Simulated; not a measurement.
Base system: KBr in the rock salt structure (space group Fm-3m, No. 225).

```
CELL_PARAMETERS angstrom
      0.00000     3.27453     3.27453
      3.27453     0.00000     3.27453
      3.27453     3.27453     0.00000
ATOMIC_POSITIONS crystal
  K  0.00000 0.00000 0.00000
  Br 0.50000 0.50000 0.50000
```

Cartesian axes are those of the cell as printed.

Level of theory: PBEsol, PAW, cutoff 420 eV, scalar-relativistic without spin-orbit coupling.

For the base:

The volume per atom is 35.11 Å³.

Modification: tensile biaxial strain of 2.50 % in the plane normal to [001], as in epitaxy on a mismatched substrate; the out-of-plane cell vector and the atoms relax.

Q: What does the calculation give for the energy relative to the base and volume per atom after the change?

A: The energy rises by 4.8 meV/atom; the volume per atom rises by 1.55 Å³, from 35.11 Å³ to 36.66 Å³.

No phonon test of stability was made.
